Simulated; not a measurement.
Consider Sr₃BiN in the anti-perovskite structure (space group Pm-3m, No. 221; a = 5.250 Å; a cell from a computed database, its experimental status unchecked). Axes: x, y, z lie along the cube axes.

(Cell as relaxed with PBE.)

Levels (PAW, earlier PAW set): PBE (420 eV, scalar-relativistic without spin-orbit coupling); r2SCAN (500 eV, no spin-orbit coupling).

Each level relaxes its own structure.

```csv
base,PBE,r2SCAN
volume per atom,28.95 Å³,28.51 Å³
lattice parameter a,5.250 Å,5.224 Å
band gap,0.29 eV,0.60 eV
```

Modification: strain tensor (xx, yy, zz, yz, xz, xy) = (+0.59, +0.80, +0.48, −0.95, −0.38, +0.13) %; the atoms relax in the strained cell.

| quantity | PBE | r2SCAN |
|---|---|---|
| shift of the gap caused by the change | -0.04 eV | ___ |
| valence-band top at Γ (three highest levels, from the VBM) | 0.00, -0.02, -0.05 eV | ___ |
| stress (xx, yy, zz, yz, xz, xy; compression positive) | (-0.75, -0.88, -0.66, 0.67, 0.27, -0.09) GPa | ___ |

Task: Predict the r2SCAN column.

Result: 
- shift of the gap caused by the change, r2SCAN: 0.00 eV
- valence-band top at Γ (three highest levels, from the VBM), r2SCAN: 0.00, -0.02, -0.05 eV
- stress (xx, yy, zz, yz, xz, xy; compression positive), r2SCAN: (-0.83, -0.98, -0.74, 0.72, 0.29, -0.10) GPa

PBE's shift of the gap caused by the change lies 0.035 eV below r2SCAN's; the two agree on the valence-band top at Γ. Neither level is exact; r2SCAN is the comparison here, not a measurement.

With Bi present, leaving out spin-orbit coupling can change the band edges. Whether these cells are dynamically stable was not tested. A zero or small gap of Sr3BiN can be the functional's error rather than a property of the material.
